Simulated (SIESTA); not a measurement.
Worked example: self-consistent single point of SnSe₂ (P-3m1, 3 atoms in the cell) in SIESTA.

Method of the run: GGA PBE, numerical atomic orbitals TZP, PseudoDojo PBE standard norm-conserving potentials (rewritten from UPF to PSML) in SIESTA 5.4.2.

The change in words: lattice scaled by 0.98. Reference geometry:
```
CELL_PARAMETERS angstrom
      1.90500    -3.29956     0.00000
      1.90500     3.29956     0.00000
      0.00000     0.00000     6.14000
ATOMIC_POSITIONS crystal
  Sn 0.00000 0.00000 0.00000
  Se 0.33333 0.66667 0.25000
  Se 0.66667 0.33333 0.75000
```

Reference input (self-consistent single point, DFT, GGA PBE, numerical atomic orbitals TZP, PseudoDojo PBE standard norm-conserving potentials (rewritten from UPF to PSML)): XC.functional = GGA; XC.authors = PBE; potentials = PseudoDojo PBE standard; PAO.BasisSize = TZP; PAO.EnergyShift = 0.01 Ry; MeshCutoff = 300 Ry; kgrid.MonkhorstPack = 7 7 4; OccupationFunction = FD; ElectronicTemperature = 50 meV; MaxSCFIterations = 150; SCF.Mixer.Method = Broyden; SCF.Mixer.Weight = 0.1. This run's input differs from it in these lines:

```diff
@@ -12,5 +12,5 @@
 %block LatticeVectors
-     1.905000000   -3.299556790    0.000000000
-     1.905000000    3.299556790    0.000000000
-     0.000000000    0.000000000    6.140000000
+     1.866900000   -3.233566000    0.000000000
+     1.866900000    3.233566000    0.000000000
+     0.000000000    0.000000000    6.017200000
 %endblock LatticeVectors
@@ -19,4 +19,4 @@
      0.000000000    0.000000000    0.000000000  1
-     1.905000000    1.099852285    1.535000000  2
-     1.905000000   -1.099852285    4.605000000  2
+     1.866900000    1.077855355    1.504300000  2
+     1.866900000   -1.077855355    4.512900000  2
 %endblock AtomicCoordinatesAndAtomicSpecies
```

Output (repeated stretches shortened):

```
        iscf     Eharris(eV)        E_KS(eV)     FreeEng(eV)     dDmax    Ef(eV) dHmax(eV)
   scf:    1    -8735.622349    -8739.176064    -8739.176064  1.448855 -3.770298  6.485743
   scf:    2    -8740.120043    -8739.677089    -8739.677090  0.036561 -3.807757  4.879814
   scf:    3    -8740.337056    -8740.172018    -8740.172027  0.098513 -3.887100  0.965114
   scf:    4    -8740.205979    -8740.190164    -8740.190174  0.021297 -3.933015  0.495030
   scf:    5    -8740.197723    -8740.194467    -8740.194479  0.019623 -3.969260  0.065637
   [... 3 lines left out ...]
   scf:    9    -8740.194565    -8740.194564    -8740.194576  0.000285 -3.965084  0.000727
   scf:   10    -8740.194564    -8740.194564    -8740.194576  0.000051 -3.964892  0.000365
   scf:   11    -8740.194564    -8740.194564    -8740.194576  0.000010 -3.964875  0.000326
   scf:   12    -8740.194564    -8740.194564    -8740.194576  0.000006 -3.964874  0.000308
SCF Convergence by DM+H criterion
max |DM_out - DM_in|         :     0.0000062534
max |H_out - H_in|      (eV) :     0.0003079349
SCF cycle converged after 12 iterations

Using DM_out to compute the final energy and forces

siesta: E_KS(eV) =            -8740.1946

siesta: E_KS - E_eggbox =     -8740.1946

siesta: Atomic forces (eV/Ang):
     1    0.000000   -0.000000    0.000000
     2    0.000000   -0.000098    2.074866
     3   -0.000000    0.000098   -2.074866
   Tot    0.000000   -0.000000   -0.000000
   Max    2.074866
   Res    0.978101    sqrt( Sum f_i^2 / 3N )
   Max    2.074866    constrained

Stress tensor Voigt[x,y,z,yz,xz,xy] (kbar):     -147.68     -149.56     -148.28        0.01       -0.00        0.00
(Free)E + p*V (eV/cell)    -8733.4608
Target enthalpy (eV/cell)    -8740.1946

   [... lines left out ...]
siesta: FreeEng =     -8740.194576
siesta: Cell volume =         72.648596 Ang**3
siesta:         148.50488207        194.39626429  kBar
   [... lines left out ...]
   3 15.630   1.337  -0.055   0.413   0.707   1.028   0.707  -0.041  -0.245
             -0.041   0.529   0.639   0.529   2.002   2.003   2.002   2.003

              2.002   0.017   0.028   0.023   0.028   0.017

mulliken: Qtot =       46.000

Mulliken Atomic Populations:
Atom #   charge [q] valence [e]  Species
     1    -0.740625   14.740625  Sn
     2     0.370313   15.629687  Se
     3     0.370313   15.629687  Se
 Total     0.000000
```

The run converged in 12 iterations. Against the reference run the free energy rises by 107 meV/atom, the pressure goes from 8.13 to 14.85 GPa, the largest force goes from 1.336 to 2.075 eV/Å and the gap on the mesh goes from 0.793 to 0.845 eV.

The starting cell has typed, rounded lattice constants, without a prior relaxation at this level. For this run, on top of that: lattice scaled by 0.98. Values carry the incompleteness of an atom-centred basis. The Mulliken charges (Sn negative, Se positive) have the opposite sign to what the electronegativities imply: they depend on how the overlapping orbitals share the electrons, and don't show the real direction of charge transfer. With a pressure of about 15 GPa the cell is away from its equilibrium volume at this level. Forces in this geometry exceed 1 eV/Å.
